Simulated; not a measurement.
Consider this model of amorphous Hf₁₈O₃₆C. The frame is taken from the quench, at a set temperature of 300 K (mean kinetic temperature of the stretch 326 K), run with the CHGNet potential and a short-range wall. O atoms were pushed apart under 1.9 Å during the dynamics, to hinder bonds among them. The volume is set by the preparation, not predicted. It is a model cell: composition and starting density were chosen by hand, and all elements were melted together. Levels lie close to the Fermi energy in this frame, and no moments were tried. The stretch lasted under a few ps.

```
CELL_PARAMETERS angstrom
      8.91286     0.00000     0.00000
      0.00000     8.91286     0.00000
      0.00000     0.00000     8.91286
ATOMIC_POSITIONS crystal
  Hf 0.64616 0.47152 0.71575
  Hf 0.22460 0.72318 0.01754
  Hf 0.88930 0.78921 0.76083
  Hf 0.02119 0.12306 0.69686
  Hf 0.63328 0.80035 0.10507
  Hf 0.41755 0.76795 0.69889
  Hf 0.46248 0.53443 0.39488
  Hf 0.83987 0.44971 0.33014
  Hf 0.67699 0.07870 0.83778
  Hf 0.56256 0.43637 0.06281
  Hf 0.10208 0.75239 0.42762
  Hf 0.25106 0.42191 0.79838
  Hf 0.42379 0.19082 0.53955
  Hf 0.99416 0.00676 0.11293
  Hf 0.91729 0.48232 0.95743
  Hf 0.17944 0.37604 0.20635
  Hf 0.35009 0.07630 0.98239
  Hf 0.70093 0.86551 0.44182
  O  0.78587 0.97062 0.63411
  O  0.67018 0.46666 0.48086
  O  0.51716 0.58952 0.85937
  O  0.37627 0.54227 0.17272
  O  0.89978 0.07363 0.90508
  O  0.18564 0.15914 0.12593
  O  0.38993 0.31435 0.95016
  O  0.25108 0.66302 0.79538
  O  0.56686 0.72671 0.30470
  O  0.72482 0.33489 0.91201
  O  0.61340 0.71181 0.61691
  O  0.65229 0.33965 0.23601
  O  0.91151 0.24710 0.55447
  O  0.99784 0.11094 0.35759
  O  0.88653 0.72754 0.45177
  O  0.40565 0.46115 0.62273
  O  0.51646 0.01301 0.45475
  O  0.04177 0.33249 0.81390
  O  0.34834 0.32498 0.37428
  O  0.07745 0.52196 0.35303
  O  0.00463 0.70463 0.94190
  O  0.71177 0.83385 0.89029
  O  0.57055 0.07186 0.03250
  O  0.84339 0.56561 0.74608
  O  0.40442 0.85002 0.06436
  O  0.43371 0.98099 0.76337
  O  0.15974 0.95708 0.94269
  O  0.79880 0.90496 0.20633
  O  0.74656 0.58748 0.09441
  O  0.95008 0.35795 0.14965
  O  0.15812 0.49347 0.01430
  O  0.24199 0.19597 0.68721
  O  0.58518 0.23796 0.69148
  O  0.11536 0.83083 0.20782
  O  0.30973 0.69793 0.48617
  O  0.06685 0.89152 0.62530
  C  0.92612 0.22944 0.40565
```

These are PBE, scalar-relativistic without spin-orbit coupling (plane waves to 420 eV, PAW) values and carry that method's errors. Sampling: the zone centre alone; Fermi-Dirac width 0.02 eV; no spin polarisation. One k-point is coarse where levels lie close to the Fermi energy, as here: forces can move by some tenths of an eV/Å on a denser mesh.

Q: What static pressure (without the ions' kinetic part) does the frame have on this sampling and cutoff?

A: 0.66 GPa

Q: List the forces that the calculation returns.

A: 
| atom | Fx | Fy | Fz |
|---|---|---|---|
| Hf1 | -1.64 | -1.29 | -1.51 |
| Hf2 | -0.63 | 0.64 | 0.97 |
| Hf3 | 0.09 | -0.39 | -1.05 |
| Hf4 | 0.91 | -0.92 | 1.59 |
| Hf5 | -0.67 | 0.57 | -2.29 |
| Hf6 | 0.40 | 0.09 | -0.99 |
| Hf7 | -0.14 | 0.37 | 1.66 |
| Hf8 | 0.42 | -1.07 | -0.12 |
| Hf9 | 0.09 | 0.61 | -0.89 |
| Hf10 | 0.36 | -1.21 | -0.56 |
| Hf11 | -0.02 | 0.36 | -1.10 |
| Hf12 | 0.87 | -0.85 | -0.09 |
| Hf13 | 0.11 | -0.28 | 1.29 |
| Hf14 | 1.37 | 1.05 | 0.61 |
| Hf15 | 0.94 | -0.96 | 0.21 |
| Hf16 | 0.15 | -0.50 | 0.82 |
| Hf17 | -0.33 | -0.67 | -0.57 |
| Hf18 | -0.54 | 0.63 | 0.85 |
| O19 | 0.04 | 0.25 | 0.76 |
| O20 | -0.58 | 0.13 | 0.73 |
| O21 | 0.19 | -0.05 | 1.27 |
| O22 | -0.01 | -0.29 | 0.27 |
| O23 | 0.25 | -0.49 | -0.40 |
| O24 | 0.04 | 0.12 | 0.53 |
| O25 | -0.33 | -0.57 | -0.16 |
| O26 | -1.16 | -0.79 | 0.48 |
| O27 | 0.47 | -0.33 | 1.19 |
| O28 | -0.17 | 1.21 | -0.35 |
| O29 | 0.40 | 0.62 | -1.19 |
| O30 | -1.14 | 1.08 | -0.62 |
| O31 | 0.16 | 0.35 | -0.31 |
| O32 | 0.29 | -1.01 | -0.61 |
| O33 | -1.53 | -0.64 | 0.48 |
| O34 | 0.17 | -0.42 | -0.11 |
| O35 | 0.51 | -0.67 | -0.33 |
| O36 | -0.56 | 0.58 | 0.24 |
| O37 | -0.36 | 0.16 | -0.98 |
| O38 | 0.23 | 1.09 | 0.25 |
| O39 | -1.72 | 0.83 | -0.25 |
| O40 | 0.02 | 0.88 | -0.12 |
| O41 | 0.55 | -0.05 | 0.20 |
| O42 | 0.99 | 0.66 | 0.14 |
| O43 | 0.33 | 0.03 | -0.18 |
| O44 | 0.61 | 0.30 | 0.86 |
| O45 | -0.29 | -1.30 | -0.17 |
| O46 | -0.07 | 0.80 | 0.87 |
| O47 | -0.24 | 0.25 | -0.02 |
| O48 | 0.04 | -0.10 | -1.09 |
| O49 | 0.05 | 0.35 | -0.64 |
| O50 | 0.36 | -0.04 | -0.71 |
| O51 | 0.18 | -0.24 | -0.37 |
| O52 | -0.21 | -0.31 | 1.10 |
| O53 | 1.35 | 0.37 | 0.61 |
| O54 | 0.46 | -0.01 | 0.19 |
| C55 | -1.06 | 1.07 | -0.39 |
(forces in eV/Å)
